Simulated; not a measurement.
The program is run on HfFe2 (Fd-3m, 6 atoms in the cell), and the run fails. The aim is a self-consistent single point with DFT, PBEsol, plane waves, default PAW files made with PBE.

Cell that was meant: a = 4.9631 Å, b = 4.9631 Å, c = 4.9631 Å, α = 60.00°, β = 60.00°, γ = 60.00°.

Part of the input:

```yaml
  occupations:
    method: methfessel_paxton
    width: 0.1
  max_iter: 4
output:
  forces: true
  eigenvalues: true
```

The program printed (abridged):

```
SCF iter   1: F=—  HF=-48991.970436 eV  |F-HF|=—  |Δ(HF+E_count)|=         —  Δρ=1.44e-1 (↑1.44e-1 ↓1.30e-1)  dr2=8.04e0  dr2_m=1.42e1  M=8.089 μB ∫|m|=9.981 μB  β_m=0.30  ethr=3.10e-3  ⟨swp⟩=5.2  Hψ=8027  notcnv=0  defer=61
all-band conjugate gradients solve this SCF's bands
preconditioner: auto → Kerker (q_TF=auto, 2.865 Å⁻¹)
   [... lines left out ...]
SCF iter   3: F=—  HF=-48992.573041 eV  |F-HF|=—  |Δ(HF+E_count)|=   2.50e-1  S|Δr|=    0.00e0  Δρ=7.24e-2 (↑6.74e-2 ↓7.24e-2)  dr2=6.47e-1  dr2_m=3.83e0  M=7.589 μB ∫|m|=10.032 μB  β_m=0.30  ethr=3.10e-3  ⟨swp⟩=6.2  Hψ=20290  notcnv=0
SCF iter   4: F=—  HF=-48992.912069 eV  |F-HF|=—  |Δ(HF+E_count)|=   3.39e-1  S|Δr|=    0.00e0  Δρ=5.10e-2 (↑5.10e-2 ↓4.93e-2)  dr2=4.25e-2  dr2_m=1.99e0  M=7.497 μB ∫|m|=10.074 μB  β_m=0.30  ethr=5.57e-4  ⟨swp⟩=6.7  Hψ=18162  notcnv=0
Error: did not converge after 4 iterations: magnetization_residual = 1.99e0 (threshold 1.00e-7), under the density mixer `msr1`, which `scf.mixing.algorithm: auto` chose by the deck's other keys (type `scf.mixing.algorithm: msr1` to keep it); raise `scf.max_iter`, which need not help a stalled SCF, or adjust the mixing (`scf.mixing`) or, under a smearing, its width (`scf.occupations.width`, in either direction: another width is another result); this SCF holds its density and magnetisation to the symmetry operations that it keeps, and cannot end on a state that breaks one of them: if the state sought breaks one, re-run with `crystal.symmetry.detect: false`, without [...]
```

Question: Find the mistake and give the fix.

Answer: The fault is an iteration limit that is too low. The loop is cut before its threshold is met, so whatever is printed at the end is not self-consistent. To fix it, raise the limit, or leave it to the default. The run ended unconverged after 4 iterations.

An input that runs soundly differs in these lines (not the only fix; some lines may just follow from the change or write a value another way):
```diff
-  max_iter: 4
```

With that input, the run converged in 15 iterations: free energy E − TS (on the zero of these files) -48993.5171 eV; Fermi level (on the code's own zero) 19.90 eV; pressure -9.66 GPa; size of the cell's spin moment 6.44 μB (DFT, PBEsol, plane waves, default PAW files made with PBE).

On the sound input: the starting cell comes from a database of computed structures (which also holds hypothetical and non-ambient phases and stackings), without a prior relaxation at this level. The magnetic order is the one reached from the typed start; others were not searched systematically. The program warned that a starting moment was not kept. With a pressure of about -10 GPa the cell is away from its equilibrium volume at this level. The program's pressure includes its estimate of the finite-basis (Pulay) stress.

Keys are those of the program.
